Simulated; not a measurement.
CsPbI3 with two functionals

The reference is CsPbI₃ in the cubic perovskite structure (space group Pm-3m, No. 221; a = 6.390 Å).

(Cell as relaxed with PBE.)

Levels (PAW): PBE (420 eV, spin-orbit coupling left out); PBEsol (420 eV, without spin-orbit coupling).

Each level relaxes its own structure.

| quantity | PBE | PBEsol |
|---|---|---|
| volume per atom | 52.20 Å³ | 48.76 Å³ |
| lattice parameter a | 6.390 Å | 6.247 Å |
| band gap | 1.48 eV | 1.19 eV |
| gap character | direct at R | direct at R |
| electron mass (degenerate bands, along [100]) | 0.070, 0.77, 0.77 mₑ | 0.059, 0.67, 0.67 mₑ |
| hole mass | 0.15 mₑ | 0.11 mₑ |

PBE's volume per atom lies 3.431 Å³ above PBEsol's (7.0 %); PBE's lattice parameter a lies 0.143 Å above PBEsol's (2.3 %); PBE's band gap lies 0.29 eV above PBEsol's; the two agree on the gap character. Neither level is exact; PBEsol is the comparison here, not a measurement.

Spin-orbit coupling, missing from the scalar runs, can matter with I and Pb. Effective masses come from finite differences of ±0.01 Å⁻¹. Stability against distortions was not tested. Many cubic perovskites are stable only at high temperature; tilts and polar distortions were not tested. This is not the structure that CsPbI3 has at room temperature and ambient pressure.
